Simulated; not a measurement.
Given:

```xyz
4
Lattice="2.0103 1.1606 6.5798 -2.0103 1.1606 6.5798 0.0000 -2.3213 6.5798" Properties=species:S:1:pos:R:3 pbc="T T T"
P      0.0000     0.0000     7.5167
P      0.0000     0.0000    17.1674
In     0.0000     0.0000    19.7263
Al     0.0000     0.0000     9.8731
```

No spin polarisation.

All numbers come from r2SCAN (PAW, no spin-orbit coupling). Γ-centred 10×10×10 mesh, Fermi–Dirac width 0.05 eV.

### Question
Predict the valence-band top at Γ, band gap and gap character.

### Answer
- Valence-band top at Γ (three highest levels, from the VBM) = 0.00, 0.00, -0.30 eV
- Band gap = 1.68 eV
- Gap character (in this cell's own zone, which can be folded) = indirect, Γ → F

These are small ordered cells, not random alloys; other orderings at the same x differ. No phonon test of stability was made. The cell was made from AlP by this change: x(In) = 0.5, 4 atoms, R3m.
